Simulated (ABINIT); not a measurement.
## Parameter sweep on MgSiN₂ (Pna2_1, 16 atoms in the cell)

```xyz
16
Lattice="5.2441 0.0000 0.0000 0.0000 6.4301 0.0000 0.0000 0.0000 4.9607" Properties=species:S:1:pos:R:3 pbc="T T T"
Mg     3.0591     5.6394     4.8973
Mg     2.1850     0.7906     2.4169
Mg     4.8070     2.4244     2.4169
Mg     0.4370     4.0057     4.8973
Si     0.3672     0.8067     0.0021
Si     4.8768     5.6234     2.4825
Si     2.2548     4.0217     2.4825
Si     2.9893     2.4084     0.0021
N      3.1963     5.4269     2.0394
N      2.0478     1.0032     4.5197
N      4.6698     2.2119     4.5197
N      0.5742     4.2182     2.0394
N      2.8756     2.6046     1.7227
N      2.3685     3.8254     4.2030
N      4.9905     5.8197     4.2030
N      0.2536     0.6104     1.7227
```

Base run A: PBE, norm-conserving pseudopotentials (PseudoDojo nc-sr-05 PBE standard) (ABINIT 10.0.3), self-consistent single point.

Its settings: pseudos = [Mg.upf, Si.upf, N.upf]; ecut = 42 Ha; ixc = 11; occopt = 1; ngkpt = 3 3 4; nshiftk = 1; shiftk = 0 0 0; potentials = PseudoDojo nc-sr-05 PBE standard; nband = 50; kptopt = 1; nstep = 80; toldfe = 1e-09 Ha; diemac = 12.

The starting cell comes from a database of computed structures (which also holds hypothetical and non-ambient phases and stackings), without a prior relaxation at this level. Its lattice was rescaled by a random factor within 2.5 % of one. In the base run, with a pressure of about 8 GPa the cell is away from its equilibrium volume at this level.

Total energies depend on the potentials, the functional and any Hubbard or dispersion term, so they are compared only between runs that share all of them.

Runs:
- B: ixc: 11 → 7; potentials: PseudoDojo nc-sr-05 PBE standard → PseudoDojo nc-sr-04 LDA standard [LDA (PW92)]
- C: ixc: 11 → -116133; potentials: PseudoDojo nc-sr-05 PBE standard → PseudoDojo nc-sr-04 PBEsol standard [PBEsol]
- D: ixc: 11 → 15 [RPBE]
- E: ixc: 11 → 14 [revPBE]
- F: ixc: 11 → -106131 [BLYP]
- G: ixc: 11 → 23 [Wu-Cohen GGA]
- H: ixc: 11 → -109134 [PW91]

Runs D to H keep the pseudopotentials made for PBE.

```
run  pressure (GPa)  gap on the mesh (eV)
---  --------------  --------------------
A              7.56                 4.347
B             -1.46                 4.334
C              3.97                 4.262
D              9.68                 4.459
E              9.22                 4.433
F             11.58                 4.581
G              5.34                 4.227
H              7.54                 4.364
```

Run C against A: The pressure goes from 7.56 to 3.97 GPa and the gap on the mesh goes from 4.347 to 4.262 eV.

Run H against A: The pressure hardly changes (7.56 to 7.54 GPa) and the gap on the mesh goes from 4.347 to 4.364 eV.

Run D against A: The pressure goes from 7.56 to 9.68 GPa and the gap on the mesh goes from 4.347 to 4.459 eV.
